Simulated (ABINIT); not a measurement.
Worked example: self-consistent single point of Cs3InF6 (Fm-3m, 10 atoms in the cell) in ABINIT

Method: LDA (PW92), norm-conserving pseudopotentials (PseudoDojo nc-sr-04 LDA standard) (plane waves; ABINIT).

The input file:

```
# Cs3InF6, PseudoDojo nc-sr-04 LDA standard
pp_dirpath "./"
pseudos "Cs.upf, In.upf, F.upf"
acell 12.9850947294 12.9850947294 12.9850947294
rprim
         0.0000000000    0.7071067812    0.7071067812
         0.7071067812   -0.0000000000    0.7071067812
         0.7071067812    0.7071067812    0.0000000000
natom 10
ntypat 3
znucl 55 49 9
typat 1 1 1 2 3 3 3 3 3 3
xcart
         7.2882375000    7.2882375000    7.2882375000
         2.4294125000    2.4294125000    2.4294125000
         4.8588250000    4.8588250000    4.8588250000
         0.0000000000    0.0000000000    0.0000000000
         2.0804516885    4.8588250000    4.8588250000
         7.6371983115    4.8588250000    4.8588250000
         4.8588250000    2.0804516885    4.8588250000
         4.8588250000    7.6371983115    4.8588250000
         4.8588250000    4.8588250000    2.0804516885
         4.8588250000    4.8588250000    7.6371983115
      Angstrom
ecut 42
occopt 1
nband 45
kptopt 1
ngkpt 3 3 3
nshiftk 1
shiftk 0 0 0
nstep 50
tolvrs 1.0e-12
prtwf 0
prtden 0
prtvol 1
enunit 2
```

Output (repeated stretches shortened):

```
 Symmetries : space group Fm -3 m (#225); Bravais cF (face-center cubic)

 -outvars: echo values of preprocessed input variables --------
            acell      1.2985094729E+01  1.2985094729E+01  1.2985094729E+01 Bohr
             ecut      4.20000000E+01 Hartree
           enunit           2
              ixc       -1012
         kptrlatt        3    0    0      0    3    0      0    0    3
          kptrlen      3.89552842E+01
            natom          10
            nband          45
            ngfft          80      80      80
             nkpt           4
            nstep          50
             nsym          48
           ntypat           3
            rprim      0.0000000000E+00  7.0710678120E-01  7.0710678120E-01
                       7.0710678120E-01 -0.0000000000E+00  7.0710678120E-01
                       7.0710678120E-01  7.0710678120E-01  0.0000000000E+00
          spgroup         225
           tolvrs      1.00000000E-12
            typat      1  1  1  2  3  3  3  3  3  3
             xred      7.5000000000E-01  7.5000000000E-01  7.5000000000E-01
                       2.5000000000E-01  2.5000000000E-01  2.5000000000E-01
                       5.0000000000E-01  5.0000000000E-01  5.0000000000E-01
                       0.0000000000E+00  0.0000000000E+00  0.0000000000E+00
                       7.8591000124E-01  2.1408999876E-01  2.1408999876E-01
                       2.1408999876E-01  7.8591000124E-01  7.8591000124E-01
                       2.1408999876E-01  7.8591000124E-01  2.1408999876E-01
                       7.8591000124E-01  2.1408999876E-01  7.8591000124E-01
                       2.1408999876E-01  2.1408999876E-01  7.8591000124E-01
                       7.8591000124E-01  7.8591000124E-01  2.1408999876E-01
            znucl       55.00000   49.00000    9.00000

== DATASET  1 ==================================================================

 Real(R)+Recip(G) space primitive vectors, cartesian coordinates (Bohr,Bohr^-1):
 R(1)=  0.0000000  9.1818485  9.1818485  G(1)= -0.0544553  0.0544553  0.0544553
 R(2)=  9.1818485  0.0000000  9.1818485  G(2)=  0.0544553 -0.0544553  0.0544553
 R(3)=  9.1818485  9.1818485  0.0000000  G(3)=  0.0544553  0.0544553 -0.0544553
 Unit cell volume ucvol=  1.5481761E+03 bohr^3
 Angles (23,13,12)=  6.00000000E+01  6.00000000E+01  6.00000000E+01 degrees

 getcut: wavevector=  0.0000  0.0000  0.0000  ngfft=  80  80  80
         ecut(hartree)=     42.000   => boxcut(ratio)=   2.11181

12 -1012 3 -1 2328                            pspcod,pspxc,lmax,lloc,mmax
     nproj     2     2     2     2

12 -1012 2 -1 1894                            pspcod,pspxc,lmax,lloc,mmax
     nproj     2     2     2     0

12 -1012 2 -1 824                             pspcod,pspxc,lmax,lloc,mmax
     nproj     2     2     1     0

   9.83829021E+03                                ecore*ucvol(ha*bohr**3)

_setup2: Arith. and geom. avg. npw (full set) are   20128.333   20128.318

--- !BeginCycle
solver: {iscf: 7, nstep: 50, nline: 4, wfoptalg: 0, }
tolerances: {tolvrs: 1.00E-12, }
...

     iter   Etot(hartree)      deltaE(h)  residm     vres2
 ETOT  1  -279.63924996404    -2.796E+02 2.665E-01 2.107E+04
 ETOT  2  -283.83821105219    -4.199E+00 3.315E-02 1.345E+04
 ETOT  3  -284.36544989064    -5.272E-01 8.424E-03 4.187E+03
 ETOT  4  -284.44872686117    -8.328E-02 3.847E-03 1.772E+03
 ETOT  5  -284.49341992620    -4.469E-02 7.101E-03 4.283E+02
 ETOT  6  -284.50574682482    -1.233E-02 4.248E-03 6.459E+01
   [... 7 lines left out ...]
 ETOT 14  -284.50833181473    -6.293E-11 6.877E-05 8.069E-09
 ETOT 15  -284.50833181468     5.014E-11 1.283E-05 2.064E-09
 ETOT 16  -284.50833181470    -1.990E-11 1.598E-05 3.686E-11
 ETOT 17  -284.50833181477    -7.827E-11 3.030E-06 6.432E-12
 ETOT 18  -284.50833181473     4.025E-11 3.753E-06 5.516E-13

 At SCF step   18       vres2   =  5.52E-13 < tolvrs=  1.00E-12 =>converged.

 Cartesian components of stress tensor (hartree/bohr^3)
  sigma(1 1)=  9.55278463E-05  sigma(3 2)=  0.00000000E+00
  sigma(2 2)=  9.55278463E-05  sigma(3 1)=  0.00000000E+00
  sigma(3 3)=  9.55278463E-05  sigma(2 1)=  0.00000000E+00

 ----iterations are completed or convergence reached----

 reduced coordinates (array xred) for   10 atoms
       0.750000000000      0.750000000000      0.750000000000
       0.250000000000      0.250000000000      0.250000000000
       0.500000000000      0.500000000000      0.500000000000
       0.000000000000      0.000000000000      0.000000000000
       0.785910001244      0.214089998756      0.214089998756
       0.214089998756      0.785910001244      0.785910001244
       0.214089998756      0.785910001244      0.214089998756
       0.785910001244      0.214089998756      0.785910001244
       0.214089998756      0.214089998756      0.785910001244
       0.785910001244      0.785910001244      0.214089998756
 cartesian forces (eV/Angstrom) at end:
    1     -0.00000000000000     0.00000000000000    -0.00000000000000
    2     -0.00000000000000     0.00000000000000     0.00000000000000
    3     -0.00000000000000     0.00000000000000    -0.00000000000000
    4     -0.00000000000000     0.00000000000000    -0.00000000000000
    5     -0.12025949338118    -0.00000000000000     0.00000000000000
    6      0.12025949338118     0.00000000000000    -0.00000000000000
    7     -0.00000000000000    -0.12025949338118    -0.00000000000000
    8     -0.00000000000000     0.12025949338118    -0.00000000000000
    9     -0.00000000000000     0.00000000000000    -0.12025949338118
   10      0.00000000000000    -0.00000000000000     0.12025949338118
 frms,max,avg= 5.3781680E-02 1.2025949E-01   0.000E+00  0.000E+00  0.000E+00 e/A
 length scales= 12.985094729400 12.985094729400 12.985094729400 bohr
              =  6.871416182181  6.871416182181  6.871416182181 angstroms
 Fermi (or HOMO) energy (hartree) =  -0.01423   Average Vxc (hartree)=  -0.33505
 Eigenvalues (hartree) for nkpt=   4  k points:
 kpt#   1, nband= 45, wtk=  0.03704, kpt=  0.0000  0.0000  0.0000 (reduced coord)
  -0.73003   -0.71679   -0.71679   -0.71480   -0.71480   -0.71480   -0.68360   -0.68307
  -0.64315   -0.39419   -0.39419   -0.39419   -0.39114   -0.39114   -0.20427   -0.20427
  -0.20427   -0.20243   -0.20243   -0.20243   -0.17275   -0.17275   -0.17275   -0.15312
  -0.06663   -0.06663   -0.06663   -0.04872   -0.04872   -0.04872   -0.03976   -0.03976
  -0.03976   -0.03599   -0.03599   -0.03599   -0.03485   -0.03485   -0.02544   -0.02544
  -0.02544    0.17313    0.25606    0.25606    0.28514
 prteigrs : prtvol=0 or 1, do not print more k-points.

 Fermi (or HOMO) energy (eV) =  -0.38725   Average Vxc (eV)=  -9.11718
 Eigenvalues (   eV  ) for nkpt=   4  k points:
 kpt#   1, nband= 45, wtk=  0.03704, kpt=  0.0000  0.0000  0.0000 (reduced coord)
 -19.86522  -19.50482  -19.50482  -19.45057  -19.45057  -19.45057  -18.60181  -18.58725
 -17.50103  -10.72658  -10.72658  -10.72658  -10.64348  -10.64348   -5.55845   -5.55845
  -5.55845   -5.50832   -5.50832   -5.50832   -4.70068   -4.70068   -4.70068   -4.16655
  -1.81303   -1.81303   -1.81303   -1.32576   -1.32576   -1.32576   -1.08190   -1.08190
  -1.08190   -0.97925   -0.97925   -0.97925   -0.94835   -0.94835   -0.69213   -0.69213
  -0.69213    4.71121    6.96786    6.96786    7.75912
 prteigrs : prtvol=0 or 1, do not print more k-points.

--- !EnergyTerms
comment             : Components of total free energy in Hartree
kinetic             :  1.54533871610102E+02
hartree             :  9.78083040839619E+01
xc                  : -7.28721752863697E+01
Ewald energy        : -1.60857948906629E+02
psp_core            :  6.35476156885414E+00
local_psp           : -2.88257478551755E+02
non_local_psp       : -2.12176663328979E+01
total_energy        : -2.84508331814734E+02
total_energy_eV     : -7.74186542837898E+03
band_energy         : -2.18284768324241E+01
...

-Cartesian components of stress tensor (GPa)         [Pressure= -2.8105E+00 GPa]
- sigma(1 1)=  2.81052580E+00  sigma(3 2)=  0.00000000E+00
- sigma(2 2)=  2.81052580E+00  sigma(3 1)=  0.00000000E+00
- sigma(3 3)=  2.81052580E+00  sigma(2 1)=  0.00000000E+00

 Calculation completed.
```

The run converged in 18 iterations.

The starting cell comes from a database of computed structures (which also holds hypothetical and non-ambient phases and stackings), without a prior relaxation at this level.

Cost on one core of a shared machine: roughly 10 min.
